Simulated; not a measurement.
Terminations of the (110) surface of alpha tin, measured from the surface 'H on every dangling bond'. Atoms come from or go to: Cl: ½ Cl2(g), H: ½ H2(g). ΔE is the energy of forming the row's surface from that one (negative: more stable at these reservoirs); the vacuum level's shift is aligned on the shared bottom. No zero-point or thermal terms. These are constructed structures in small cells; real faces may alloy, dewet or reconstruct in larger ones, and not all known structures of the face are among them. Slabs of about 15 Å with all that they carry, Fermi-Dirac smearing of 0.025 eV. Bottom of the slabs: built like the top, H on every dangling bond, free. Relaxed from the named starts with such symmetry as they have, on meshes of like density; on the surface without caps this keeps the two top Sn atoms at equal height, so it could not buckle, and a buckled one may lie lower and lose the moment; energies extrapolated to zero smearing; no spin-orbit coupling, no U. Spin-polarised runs, if any, are marked in brackets, and their order is one that fits the cell; the others ran without spin. Where a second, spin-polarised start was run, the lower counts. A dash marks a value that is undefined for that row (no clear gap, or no work function of a gapped slab) or was not read reliably on its mesh.

Method: PBE (plane waves to 420 eV, PAW).

```csv
surface,atoms added per 1x1,ΔE per 1x1 (eV),shift of the vacuum level (eV),work function (eV)
Cl on every dangling bond,"+2 Cl, -2 H",…,1.74,–
"no caps [spin, 0.9 μB a cell]",-2 H,…,-0.29,4.35
H on every dangling bond,none,0.00,0.00,–
"H on 1 of 2 dangling bonds, none on a one-bond Sn at depth 0.0 Å [spin start, no net moment]",-1 H,0.31,-0.05,4.62
"Cl on a one-bond Sn at depth 0.0 Å, H on the other 1 dangling bonds","+1 Cl, -1 H",…,1.00,–
```

Question: Fill in the missing entries.

Answer: 
- Cl on every dangling bond, ΔE per 1x1 (eV): -3.21
- no caps [spin, 0.9 μB a cell], ΔE per 1x1 (eV): 0.62
- Cl on a one-bond Sn at depth 0.0 Å, H on the other 1 dangling bonds, ΔE per 1x1 (eV): -1.72
